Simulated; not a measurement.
Energy of PtGe2 (space group No. 180) less that of PtGe2 (space group No. 58), by level of theory

No measured value is used here. The No. 180 cell is hypothetical: PtGe2 set in the CrSi2 structure type.

```
level (code)         value (meV/atom)
-------------------  ----------------
PBE                      ___
PBEsol                   361
PBE-D3(BJ)               331
```

Task: Some entries are withheld; supply them.

Result: 
- PBE, value (meV/atom): 347

Density-functional levels without +SOC have no spin–orbit coupling. Each level is taken at its own relaxed cell. The program's density-functional and Hartree–Fock values are scalar-relativistic unless marked +SOC, with PAW data made under PBE.
